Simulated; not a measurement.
We consider CrO2 (P4₂/mnm, No. 136; start mp-1281333), described by PBEsol (PAW).

Run with plane-wave cutoff 520 eV, 12×12×20 k mesh (along the axes of the cell as run), Fermi–Dirac smearing 0.05 eV, ferromagnetic start, scalar-relativistic PAW data made under PBE.

Cell (relaxed with PBEsol):

CrO2 has the tetragonal space group P4₂/mnm (No. 136), the rutile structure, Pearson symbol tP6. Conventional cell: a = b = 4.392 Å, c = 2.887 Å, α = β = γ = 90.00°. Cr on 2b sees 6 O at 1.884–1.891 Å (octahedral). O on 4f is surrounded by 3 Cr at 1.884–1.891 Å (trigonal planar). (Neighbours: up to the widest gap in distance over summed covalent radii, below 1.35, at either atom; cation-cation and far metal-metal contacts left out.)

### Question
Predict the magnetic moment (largest site, within a sphere).

### Answer

- magnetic moment (largest site, within a sphere) = 1.70 μB

Note: the magnetic order was assumed, not searched for or taken from measurement. CrO2 is known as a ferromagnetic half-metal.

Moments are spin moments.

The computed numbers hold no vibrational or temperature effects.

A start named mp-… is a Materials Project structure, which can be a computed phase never made.
